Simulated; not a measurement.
## Carrier properties of ZnS (P6_3mc)

```
CELL_PARAMETERS angstrom
      3.78213     0.00000     0.00000
     -1.89107     3.27542     0.00000
      0.00000     0.00000     6.20780
ATOMIC_POSITIONS crystal
  Zn 0.33333 0.66667 0.00042
  Zn 0.66667 0.33333 0.50042
  S  0.33333 0.66667 0.37458
  S  0.66667 0.33333 0.87458
```

All values below come from PBE with spin-orbit coupling, rigid bands (plane waves, PAW). Geometry: cell and atoms relaxed with PBEsol.

```yaml
band_gap: 2.27 eV
electron conductivity mass (300 K, dilute): 0.20 (x), 0.20 (y), 0.174 (z) mₑ
hole conductivity mass (300 K, dilute): 1.04 (x), 1.04 (y), 1.54 (z) mₑ
effective density of states N_c (300 K): 2.0e18 cm⁻³
effective density of states N_v (300 K): 3.5e19 cm⁻³
density_of_states_mass_electrons: 0.185 mₑ
density_of_states_mass_holes: 1.26 mₑ
Seebeck coefficient, n-type 1e19 cm⁻³, 300 K: -110 μV/K
Seebeck coefficient, p-type 1e19 cm⁻³, 300 K: 361 μV/K
```

Rigid bands; masses and Seebeck coefficients take one relaxation time τ for all states and one kind of carrier; polarons and phonon drag are left out. Geometry: cell and atoms relaxed with PBEsol.

ZnS (P6_3mc) is not the form stable at room temperature and pressure; it is a metastable, high-pressure, high- or low-temperature or hypothetical form.
